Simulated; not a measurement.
A run: Ca(OH)2 with a change (pressure 60 GPa); DFT with PBE, PAW potentials and a 420 eV plane-wave cutoff, no spin-orbit coupling.

Input:

Input:
```yaml
crystal:
  lattice:
    - [3.2413272693, 0, 0]
    - [-1.6206636347, 2.8070717572, 0]
    - [0, 0, 4.0178242531]
  atoms:
    - { symbol: Ca, position: [0, 0, 0] }
    - { symbol: H, position: [0.6666666667, 0.3333333333, 0.4844774889] }
    - { symbol: H, position: [0.3333333333, 0.6666666667, 0.5155225111] }
    - { symbol: O, position: [0.6666666667, 0.3333333333, 0.7242498336] }
    - { symbol: O, position: [0.3333333333, 0.6666666667, 0.2757501664] }
basis: { ecutwfc: 420, ecutrho_ratio: 4, xc_grid: 2, fft_grid_basis: typed }
kpoints: { mp_grid: { grid: [11, 11, 7] } }
hamiltonian:
  xc: pbe
  dispersion: none
  pseudopotentials: { kind: paw }
scf: { occupations: { method: fermi_dirac, width: 0.05 } }
relax: { f_tol: 0.01, max_steps: 60, cell: { stress_tol: 0.02, p_target: 60 } }
output: { forces: true, stress: true }
checkpoint: { write: state.ck, write_every: 1000 }
```

Output (explanatory and most iteration lines left out):

```
Relaxation: its limit of steps is 60 (relax.max_steps)
Pseudopotential: Ca, paw, valence charge 10
Pseudopotential: H, paw, valence charge 1
Pseudopotential: O, paw, valence charge 6
Crystal: 5 atoms, lattice volume = 36.557 Å³
Basis set: ecut = 420 eV, 745 PW (Γ), exchange–correlation on 48×48×54 points (8 copies of the dense FFT grid, shifted against one another)
Bands: 17, of which v1, the nominal top of the filled ones, is band 12 counted from 1 (11 counted from 0)
Symmetry: 12 space group operations
Space group: P-3m1 (ITA 164), of the structure as read, at distance tolerance 3.3e-5 Å
k-points: 94 of 847
Functional: x = pbe(κ = 0.804, μ = 0.2195149727645171), c = pbe(β = 0.06672455060314922)
SCF iter   1: F=—  HF=-2986.219326 eV  |F-HF|=—  |Δ(HF+E_count)|=         —  Δρ=3.87e-3  dr2=2.46e-3  ethr=1.77e-3  ⟨swp⟩=7.2  Hψ=10771  notcnv=0
SCF iter   2: F=—  HF=-2986.217162 eV  |F-HF|=—  |Δ(HF+E_count)|=   2.16e-3  Δρ=1.38e-3  dr2=4.08e-4  ethr=1.03e-5  ⟨swp⟩=3.1  Hψ=3855  notcnv=0  defer=58
SCF 1 converged in 6 iterations: F = -2986.216581 eV  dr2 = 9.14e-8
relax step   1: F+E_penalty+E_count = -2986.21658067 eV  Δ(F+E_penalty+E_count) = +0.000e0 eV  max|allowed force component| = 2.684e-4 eV/Å  Δτ_max = 0.0000 Å  P = +44.993 GPa  Ω = 36.557 Å³  (6 SCF iters, dr2 threshold 1.00e-7 eV, accepted)
[... steps on the carried basis left out ...]
relax step  11: F+E_penalty+E_count = -2985.51651595 eV  Δ(F+E_penalty+E_count) = +2.479e-4 eV  max|allowed force component| = 3.982e-4 eV/Å  Δτ_max = 0.0000 Å  P = +59.993 GPa  Ω = 34.406 Å³  stress off target by 1.19e-2 GPa  SCF on the basis re-selected at this cell (its energy is not comparable with the rows above)  (6 SCF iters)
SCF converged after 6 iterations
Free energy (F): -2985.516516 eV
Internal energy: -2985.516516 eV  (E = F + TS)
E sigma→0 (E₀):  -2985.516516 eV
Fermi energy:    10.724836 eV
--- Forces (eV/Å), atoms counted from 1 ---
  atom   1  Ca     0.00000000     0.00000000     0.00000000
  atom   2  H      0.00000000     0.00000000    -0.00005275
  atom   3  H     -0.00000000    -0.00000000     0.00005275
  atom   4  O      0.00000000     0.00000000    -0.00039824
  atom   5  O     -0.00000000    -0.00000000     0.00039824
--- Stress (GPa, compression-positive) ---
       59.994839       0.000000       0.000000
        0.000000      59.994839       0.000000
        0.000000       0.000000      59.988093
  P = ⅓ Tr σ = 59.9926 GPa (599.926 kbar)
--- Relaxed structure (9 steps of the walk, 9 accepted, 2 SCFs on fresh bases) ---
  cell:  # Å, volume = 34.4060 Å³
    - [3.1839474591951236, 2.8356405599702683e-11, -2.537429935628705e-18]
    - [-1.5919737296221192, 2.757379383963716, 5.0748598711791576e-18]
    - [-3.1453002702369385e-18, 5.4478198728864264e-18, 3.9189679748655553]
  atoms:
    - { symbol: Ca, position: [-2.2017329019423877e-34, 1.2981615016748816e-34, -3.5088683541155603e-19] }
    - { symbol: H, position: [0.6666666666666667, 0.33333333333333337, 0.47537194074792394] }
    - { symbol: H, position: [0.33333333333333337, 0.6666666666666666, 0.5246280592520758] }
    - { symbol: O, position: [0.6666666666666667, 0.33333333333333337, 0.7205464840169202] }
    - { symbol: O, position: [0.33333333333333337, 0.6666666666666666, 0.2794535159830797] }
```

Load acts through the strain it causes; cell and atoms are relaxed under it. Whether these cells are dynamically stable was not tested. Competing high-pressure phases were not computed. The cell was made from Ca(OH)₂ (space group P-3m1, No. 164; layered) by this change: pressure 60 GPa. No dispersion term is included, though the crystal is made of layers, chains or molecules, so its spacings can come out too wide.
